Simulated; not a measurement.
Reference: GaAs (P6_3mc), r2SCAN with spin-orbit coupling, rigid bands (plane waves, PAW); axes and stresses refer to this cell.

```
CELL_PARAMETERS angstrom
      3.98829     0.00000     0.00000
     -1.99414     3.45396     0.00000
      0.00000     0.00000     6.57423
ATOMIC_POSITIONS crystal
  Ga 0.33333 0.66667 0.00053
  Ga 0.66667 0.33333 0.50053
  As 0.33333 0.66667 0.37447
  As 0.66667 0.33333 0.87447
```

The band gap is 0.90 eV, the electron conductivity mass is 0.074 mₑ and the Seebeck coefficient, n-type 1e19 cm⁻³ is -111 μV/K.

### Question
After one change the values are band gap 1.15 eV; electron conductivity mass 0.167 mₑ; Seebeck coefficient, n-type 1e19 cm⁻³ -230 μV/K. Which change was made?
A. biaxial stress in the c plane of -2.4 GPa (compression positive)
B. hydrostatic pressure of 4.8 GPa (compression positive)
C. biaxial stress in the c plane of 2.4 GPa (compression positive)
D. biaxial stress in the c plane of -4.8 GPa (compression positive)

### Answer
B, hydrostatic pressure of 4.8 GPa (compression positive)

Masses are for dilute carriers at 300 K, harmonic means over directions unless an axis is named. Seebeck coefficients are for the stated density at 300 K, with one relaxation time for all states and whether or not that doping can be reached. Stresses and pressures are the targets of the relaxation.  The structure type is held under load, also where the real crystal would transform.

GaAs (P6_3mc) is not the form stable at room temperature and pressure; it is a metastable, high-pressure, high- or low-temperature or hypothetical form.
